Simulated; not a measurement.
A 64-atom cell of O on the S site in rock-salt PbS, charge 0, off equilibrium (a step of a relaxation). All values below come from PBE, PAW (plane waves to 420 eV). 2×2×2 shifted k-points, no spin polarisation. The relaxation began from host sites, with small random moves.

```
64
Lattice="12.017 0.000 0.000 0.000 12.017 0.000 0.000 0.000 12.017" Properties=species:S:1:pos:R:3 pbc="T T T"
Pb     0.022     0.050     0.286
Pb     0.019     2.671     2.958
Pb     2.710     0.025     2.979
Pb     3.011     3.011    -0.007
O      0.243     0.442     2.624
S      0.004     3.017    -0.007
S      3.018     0.006     0.014
S      3.013     2.992     2.999
Pb    -0.012    -0.020     6.120
Pb    -0.001     2.991     9.006
Pb     3.000    -0.002     9.015
Pb     3.001     3.000     6.008
S     -0.001    -0.004     8.860
S      0.000     2.974     6.017
S      2.988    -0.003     6.001
S      3.003     3.001     9.010
Pb    -0.001     6.017     0.021
Pb    -0.012     8.873     3.030
Pb     2.996     6.004     3.004
Pb     3.003     9.012     0.003
S     -0.003     6.167     3.004
S      0.000     9.007     0.028
S      3.003     6.013     0.003
S      2.983     9.024     3.004
Pb    -0.003     5.982     6.017
Pb    -0.004     9.001     9.040
Pb     3.001     6.004     9.014
Pb     3.001     9.006     6.016
S     -0.002     6.008     9.008
S     -0.006     8.989     6.021
S      2.999     6.005     6.006
S      2.999     9.015     9.014
Pb     6.011    -0.001     0.040
Pb     6.008     2.965     3.002
Pb     9.043    -0.003     3.012
Pb     9.011     3.007    -0.004
S      6.073     0.001     3.001
S      6.011     3.006     0.000
S      9.016     0.002     0.029
S      9.014     2.967     3.002
Pb     5.993    -0.003     5.996
Pb     6.006     2.992     9.011
Pb     9.004    -0.004     9.030
Pb     9.011     2.997     6.009
S      6.009    -0.001     9.007
S      6.007     2.998     6.008
S      9.006    -0.009     6.006
S      9.014     2.998     9.012
Pb     6.006     6.007     0.012
Pb     5.993     9.022     3.008
Pb     9.009     5.991     3.007
Pb     9.010     9.010     0.004
S      6.006     6.012     3.006
S      6.008     9.013     0.005
S      9.012     6.009     0.005
S      9.008     9.006     3.011
Pb     6.003     6.000     6.002
Pb     6.003     9.014     9.020
Pb     9.009     6.002     9.018
Pb     8.999     8.997     6.025
S      6.007     6.008     9.014
S      6.003     9.008     6.010
S      9.011     6.000     6.008
S      9.014     9.013     9.019
```

Problem. Which atoms (counted from 1) feel the largest forces, and how much energy is released by the end of this relaxation?

Solution. 
```tsv
atom	Fx	Fy	Fz	size (eV/Å)
O5	0.23	-0.36	-0.14	0.45
Pb2	0.02	0.30	0.02	0.30
Pb35	-0.28	-0.03	0.02	0.29
Pb18	0.00	0.24	0.00	0.24
S37	0.23	0.01	-0.01	0.23
```
Relaxation lowers the energy by 0.095 eV.
